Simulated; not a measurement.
## BaClF (P4/nmm, No. 129, 6 atoms in the cell; start COD 1530187)

Computed with G0W0@PBEsol+SOC (plane waves, hard PAW, contour deformation, complete-basis limit, spin–orbit shift from PBEsol).

Run with largest k mesh 6×6×4 (not extrapolated in the mesh).

Cell (measured lattice):

```
CELL_PARAMETERS angstrom
      4.41580     0.00000     0.00000
      0.00000     4.41580     0.00000
      0.00000     0.00000     7.24800
ATOMIC_POSITIONS crystal
  Cl 0.50000 0.00000 0.64910
  Cl 0.00000 0.50000 0.35090
  F  0.00000 0.00000 0.00000
  F  0.50000 0.50000 0.00000
  Ba 0.50000 0.00000 0.20445
  Ba 0.00000 0.50000 0.79555
```

| Item | Result |
|---|---|
| band gap | 8.08 eV |

Note: spin–orbit coupling enters as the shift of the gap found with a semilocal functional; the file's cell can be that of a phase stable at another temperature; cell and atoms aren't relaxed at this level.

Computed values are for the static lattice.

Cost on a shared machine: about 2.4 core-hours (a rough figure).

The program is a code for electronic structure.
